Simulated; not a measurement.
Step 2 of the relaxation of Sn vacancy in kesterite Cu2ZnSnS4, charge 0: positions (Å) and forces (eV/Å). Level of theory: PBE, PAW (plane waves to 420 eV). 2×2×2 shifted k-points, no spin polarisation. The relaxation began from host sites, with small random moves.

```
63
Lattice="10.9380 0.0000 0.0000 0.0000 10.9380 0.0000 0.0000 0.0000 10.9304" Properties=species:S:1:pos:R:3:forces:R:3 pbc="T T T"
Cu    -0.0076    -0.0033     0.0060   -0.0072   -0.0077   -0.0110
Cu     0.0379     2.6988     2.7167    0.1929   -0.1340    0.3110
Cu     2.7071     0.0248     8.1755   -0.1684   -0.4956   -0.2240
Cu     2.7176     2.6709     5.4197   -0.2601   -0.1165   -0.2083
Zn    -0.0519     2.6577     8.1494   -0.2855   -0.1417   -0.3062
Zn     2.6634     0.0713     2.8008   -0.1742    0.2081    0.2334
Sn     2.7195     2.7101    -0.0001   -0.0015   -0.0035   -0.0236
S      1.2711     4.1431     1.4260   -0.0070    0.0766   -0.1045
S      1.3124     1.2590     9.4970    0.0349    0.0676    0.1845
S      1.3351     1.4232     4.1016    0.1342    0.1292   -0.1071
S      1.4491     4.0398     6.8820    0.0398   -0.0083    0.0004
S      4.0024     1.4054     6.8760    0.1315    0.0781   -0.0139
S      4.0407     3.9861     4.0607    0.0271   -0.0127   -0.0126
S      4.1441     4.1862     9.5098    0.0119   -0.0063    0.0195
S      4.1877     1.3099     1.4172    0.0625    0.0279   -0.0339
Cu     0.0056     5.4721     0.0036   -0.0299   -0.0210   -0.0099
Cu     0.0006     8.2491     2.7218   -0.4210    0.0690    0.3543
Cu     2.7193     5.4603     8.1985    0.0317   -0.0002   -0.0028
Cu     2.7417     8.2570     5.5112   -0.3532    0.1704    0.2253
Zn     0.0539     8.2274     8.1114    0.3181    0.3887   -0.1825
Zn     2.7294     5.4721     2.7437   -0.0336   -0.0278    0.0593
Sn     0.0029     5.4608     5.4718   -0.0198    0.0144    0.0141
Sn     2.7063     8.2208    -0.0040    0.0050   -0.0232    0.0263
S      1.2676     9.6239     1.4372    0.0853    0.0186   -0.1636
S      1.3140     6.7424     9.5080   -0.0101   -0.0573    0.1086
S      1.4079     6.9327     4.0597    0.0672    0.0074   -0.0176
S      1.4155     9.5911     6.8244    0.1918   -0.1135    0.1801
S      3.9807     6.8922     6.8731    0.0376   -0.0524    0.0234
S      4.0397     9.4846     4.0477    0.0887    0.0219   -0.0652
S      4.1438     9.6610     9.5088    0.0012    0.0794   -0.0156
S      4.1809     6.7893     1.4197    0.0278    0.0193   -0.0649
Cu     5.4576    -0.0099     0.0055    0.0196    0.0199   -0.0297
Cu     5.4777     2.7337     2.7360   -0.0222   -0.0083   -0.0162
Cu     8.2710     0.0088     8.1873   -0.0627    0.2566   -0.1544
Cu     8.2326     2.6900     5.5315    0.1410   -0.0889    0.0757
Zn     5.4769     2.7212     8.1891   -0.0069    0.0312   -0.0299
Zn     8.2054    -0.0285     2.7826    0.4582   -0.4283    0.2887
Sn     5.4721    -0.0159     5.4620    0.0102    0.0316   -0.0217
Sn     8.2244     2.7208    -0.0042   -0.0012   -0.0005    0.0173
S      6.7494     4.1477     1.4161   -0.0058   -0.0074   -0.0193
S      6.7894     1.2661     9.5095    0.0006   -0.0867    0.0615
S      6.8970     1.4474     4.0517   -0.2134    0.1437    0.0746
S      6.9484     4.0475     6.8678   -0.0455    0.0115    0.0193
S      9.4739     1.3629     6.8480    0.1279    0.0808    0.1367
S      9.5262     3.9986     4.0576   -0.0259    0.0029   -0.0268
S      9.6231     4.1893     9.5092    0.0232    0.0612    0.0931
S      9.6583     1.3107     1.4364   -0.0472    0.0555   -0.1359
Cu     5.4644     5.4699    -0.0015    0.0033   -0.0002   -0.0010
Cu     5.4538     8.2060     2.7337    0.0318   -0.0214   -0.0025
Cu     8.2056     5.4695     8.1908    0.0041    0.0082    0.0262
Cu     8.2473     8.2137     5.3931    0.1228    0.2112   -0.0593
Zn     5.4660     8.2005     8.1875   -0.0044    0.0227   -0.0224
Zn     8.2109     5.4662     2.7495   -0.0062    0.0136    0.0162
Sn     5.4609     5.4696     5.4646    0.0104    0.0012    0.0024
Sn     8.2197     8.2278     0.0028   -0.0324   -0.0135   -0.0081
S      6.7386     9.6224     1.4206   -0.1031   -0.0507   -0.1262
S      6.7946     6.7478     9.5126   -0.0058   -0.0066    0.0467
S      6.8948     6.9501     4.0643   -0.1125   -0.0634   -0.0732
S      6.9385     9.5171     6.8779   -0.0234   -0.0530    0.0204
S      9.4869     6.8954     6.8788   -0.0864   -0.1853   -0.0485
S      9.5447     9.4929     4.0835    0.0292    0.0186   -0.3404
S      9.6256     9.6587     9.4960    0.0368   -0.0846    0.1037
S      9.6635     6.7899     1.4229    0.0678   -0.0269   -0.0401
```

The cell's energy here lies 0.20 eV above the relaxed end, reached after 5 steps.
